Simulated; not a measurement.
**GaSb (model structure, started from the alpha GeTe type, Fm-3m, No. 225, 2 atoms in the cell): enthalpy of formation by level of theory**

No measured value is used here.

```tsv
level (code)	value (eV/atom)
PBE	0.046
PBEsol	0.028
PBE-D3(BJ)	0.022
r²SCAN	0.062
```

Density-functional levels without +SOC have no spin–orbit coupling, which shifts binding energies of heavy elements. Each level is taken at its own relaxed cell. The program's density-functional and Hartree–Fock values are scalar-relativistic unless marked +SOC, with PAW data made under PBE.

A model structure was made by putting elements into a prototype or built by hand; it is no filed structure, need not be a known phase, and can be a saddle point held by its symmetry.

The program is an electronic-structure code.
